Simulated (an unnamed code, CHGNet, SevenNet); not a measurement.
**TeO2 (P4₁2₁2, No. 92): properties by level of theory**

```
level (code)           equilibrium lattice constant a (Å)  lattice parameter c (Å)
---------------------  ----------------------------------  -----------------------
CHGNet 0.3.0 (CHGNet)                          (withheld)               (withheld)
SevenNet-0 (SevenNet)                               4.996               (withheld)
PBEsol (unnamed code)                                (withheld)                    7.469
PBE-D4 (unnamed code)                                     4.851                    7.523
```

**Question.** What belongs in the gaps?

**Answer.** 
- CHGNet 0.3.0 (CHGNet), equilibrium lattice constant a (Å): 5.086
- CHGNet 0.3.0 (CHGNet), lattice parameter c (Å): 7.427
- SevenNet-0 (SevenNet), lattice parameter c (Å): 7.603
- PBEsol (unnamed code), equilibrium lattice constant a (Å): 4.838

The unnamed code's density-functional and Hartree–Fock values are scalar-relativistic unless marked +SOC, with PAW data made under PBE.
